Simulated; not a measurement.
**What two layers a cell, second turned by 180° and shifted by a/√3 one way, start P6_3/mmc does to GaSe**

Take GaSe in the beta-GaS type structure (space group P6_3/mmc, No. 194; a = 3.705 Å, c = 15.508 Å; layered, stacked along the Cartesian z axis) as the base.

Perturbation: the layers are restacked (two layers a cell, second turned by 180° and shifted by a/√3 one way, start P6_3/mmc; a/√3 is a third of the long diagonal of a hexagonal layer's cell, and shifts in brackets are in units of the in-plane vectors) and relaxed. In the resulting stacking, the Se atoms of neighbouring layers sit directly above each other across the gap. The relaxed cell keeps the space group P6_3/mmc, so this is a symmetry-held stacking, which may be unstable against sliding of the layers.

Method: PBEsol-D3(BJ) (PAW, no spin-orbit coupling). k-mesh 10×10×2 (Γ-centred); smearing 0.05 eV (Fermi–Dirac), for the changed cell.

- Volume per atom: 24.86 Å³ (base 23.04 Å³)
- Density: 4.97 g/cm³ (base 5.36 g/cm³)
- Lattice parameter a: 3.699 Å (base 3.705 Å)
- c/a ratio: 4.538 (base 4.186)
- Shortest interatomic distance: 2.413 Å (base 2.412 Å)
- Energy relative to the base (σ→0): +27 meV/atom
- Band gap: 1.35 eV (base 0.82 eV)
- Gap character (in this cell's own zone, which can be folded): indirect, Γ–M (12 % along) → Γ (base indirect, Γ → M)

Semilocal Kohn–Sham gaps tend to fall short of experiment. No phonon test of stability was made.
